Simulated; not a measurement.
For LiGaO₂ (R-3m, No. 166, 4 atoms in the primitive cell, a and c given for the hexagonal cell; start mp-8002; a measured phase of this formula has another space group), r²SCAN (PAW) gives:

```
Item                              Result
------------------------------  --------
equilibrium lattice constant a   2.908 Å
lattice parameter c             14.407 Å
```

Task: What does HSE06 (plane waves, PAW) give for the same quantities?

Result: 
- lattice constant a: 2.906 Å (stays essentially unchanged)
- lattice parameter c: 14.418 Å (grows by 0.1 %)

Changes are worked out from the printed values.

Unless a cell is named, each level is at its own relaxed cell (r²SCAN 8.79, HSE06 8.79 Å³/atom).

Caveats: the relaxation could not lower the start's symmetry, so the cell can be a saddle point above a distorted one (r²SCAN, HSE06). The program's density-functional and Hartree–Fock values are scalar-relativistic unless marked +SOC, with PAW data made under PBE.

A start named mp-… is a Materials Project structure, which need not be a measured phase.
